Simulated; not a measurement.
Band offsets of HgS less GaSb at a (110) junction, both in the zinc blende type (HgS held in this type, which need not be the stable form) on the lattice of InP, plain interfaces, from a 7/7 superlattice relaxed at PBE. Every level ran on that geometry; hybrids on coarser meshes.

Levels used, each named beside its values: PBE (plane waves to 420 eV, PAW); HSE06 (plane waves to 420 eV, PAW); HSE06 with spin-orbit coupling (plane waves to 420 eV, PAW). Geometries and values that name no level are of the first. Values not marked SOC have no spin–orbit coupling. Its k-point mesh 7×5×1, Fermi–Dirac width 0.01 eV. HSE06 ran on meshes of its own (5×4×5, 4×3×1, 4×3×4); its edges and gaps are taken over the mesh and over extra points off it, mostly where PBE has its edges.

```json
[
 {"level": "HSE06", "valence offset (eV)": "-0.96", "conduction offset (eV)": "-1.04", "alignment": "–"},
 {"level": "HSE06+SOC", "valence offset (eV)": "-1.09", "conduction offset (eV)": "-1.03", "alignment": "type III"}
]
```

Problem. Why is there no PBE row?

Solution. PBE closes the gap, or all but closes it, in a layer or in the superlattice, so band counts don't tell its edges and its line-up can't be trusted.
